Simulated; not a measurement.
```
CELL_PARAMETERS angstrom
      4.94282     4.94282     0.00000
     -4.95193     4.95193     0.00000
      0.00000     0.00000     6.68471
ATOMIC_POSITIONS crystal
  Sn 0.00000 0.00000 0.99594
  Sn 0.00000 0.00000 0.50406
  Pb 0.50000 0.50000 0.99601
  Pb 0.50000 0.50000 0.50399
  Pb 0.50000 0.00000 0.25000
  Sn 0.50000 0.00000 0.75000
  Pb 0.00000 0.50000 0.25000
  Sn 0.00000 0.50000 0.75000
  O  0.30296 0.00000 0.98944
  O  0.30296 0.00000 0.51056
  O  0.81095 0.50000 0.98932
  O  0.81095 0.50000 0.51068
  O  0.50000 0.30728 0.25000
  O  0.50000 0.29707 0.75000
  O  0.00000 0.81644 0.25000
  O  0.00000 0.80743 0.75000
  O  0.50000 0.69272 0.25000
  O  0.50000 0.70293 0.75000
  O  0.00000 0.18356 0.25000
  O  0.00000 0.19257 0.75000
  O  0.69704 0.00000 0.98944
  O  0.69704 0.00000 0.51056
  O  0.18905 0.50000 0.98932
  O  0.18905 0.50000 0.51068
```

Method: PBE (plane waves to 420 eV, PAW). No spin–orbit coupling; with elements this heavy it can move edges by tenths of an eV. Its k-point mesh 4×4×4, Fermi–Dirac width 0.01 eV.

Problem. Give the composition and order of this alloy cell, and its volume, bond lengths and gap.

Solution. A 24-atom cell of (Sn,Pb)O2 started in the rutile structure, site fractions Sn 0.500, Pb 0.500, short-range order 0.00 among the nearest mixed sites of the first mixed sublattice (0 is random, a negative value favours unlike neighbours), space group Pmmm at the end, an ordered arrangement that its symmetry holds.
* **volume per atom**: 13.63 Å³
* **O–Sn bonds (within 1.22 times the sum of covalent radii)**: 2.113 Å on average, from 2.075 to 2.153 (24)
* **O–Pb bonds (within 1.22 times the sum of covalent radii)**: 2.185 Å on average, from 2.152 to 2.221 (24)
* **PBE gap over the mesh and listed points off it**: 0.10 eV
